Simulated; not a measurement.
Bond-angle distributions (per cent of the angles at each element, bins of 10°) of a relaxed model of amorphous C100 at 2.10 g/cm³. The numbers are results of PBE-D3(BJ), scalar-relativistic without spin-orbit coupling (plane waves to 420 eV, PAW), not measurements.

It comes from a melt-quench run on a machine-learned potential (CHGNet), relaxed afterwards by DFT. The hot cell started wider than the set density and was brought back towards it in steps. It is the lowest in DFT energy of 2 quenches. It is a model cell: composition and starting density were chosen by hand, and all elements were melted together. The geometry includes D3(BJ) dispersion. Its density started from a set value of 2.12 and ended at 2.10 g/cm³. The simulated quench (nominally 820 K/ps over its main leg) is rapid and tends to freeze in more defects than a deposited or slowly cooled glass has. A cell of this size samples the disorder only roughly. The volume was free in the relaxation, at fixed shape. Stress components on the final sampling reach 5.0 GPa. On a 2×2×2 Γ-centred mesh force components of up to 0.22 eV/Å stay, since the relaxation ran on one k-point at (1/4, 1/4, 1/4).

Cut-offs for bonds: C-C 1.82 Å.

```json
[
 {"angle (°)": "50-60", "at C": "0"},
 {"angle (°)": "60-70", "at C": "0"},
 {"angle (°)": "70-80", "at C": "0"},
 {"angle (°)": "80-90", "at C": "1"},
 {"angle (°)": "90-100", "at C": "3"},
 {"angle (°)": "100-110", "at C": "21"},
 {"angle (°)": "110-120", "at C": "35"},
 {"angle (°)": "120-130", "at C": "28"},
 {"angle (°)": "130-140", "at C": "8"},
 {"angle (°)": "140-150", "at C": "3"},
 {"angle (°)": "150-160", "at C": "1"},
 {"angle (°)": "160-170", "at C": "0"},
 {"angle (°)": "170-180", "at C": "1"}
]
```

They go with these counts of neighbours within the cut-offs, cation contacts included: C mean 3.0, most often 3.
